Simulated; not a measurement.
# Effect of As → In on NbAs

The parent structure is NbAs (space group I4_1md, No. 109; a = 3.4736 Å, c = 11.7487 Å).

Modification: In takes the place of As on all its sites; the structure is relaxed again.

Computed with PBE, scalar-relativistic without spin-orbit coupling. k-mesh 16×16×16 (Γ-centred); smearing 0.05 eV (Fermi–Dirac), for the changed cell.

The volume per atom goes up by 2.17 Å³ (17.72 Å³ → 19.89 Å³) and the density goes up by 0.81 g/cm³ to 8.67 g/cm³. The shortest interatomic distance rises by 0.327 Å to 2.958 Å and the band gap is still zero.

Cost of the whole job for the changed cell (relaxation, final SCF and bands): very roughly 8 core-minutes.

No phonon test of stability was made. As relaxed here, NbIn is a hypothetical phase, not in the database extracts checked. All final runs are without spin polarisation. NbIn (to I4_1/amd) changed shape or symmetry markedly on relaxing and may have left the parent's structure type. The zero or small gap of NbAs can change with the level of theory.
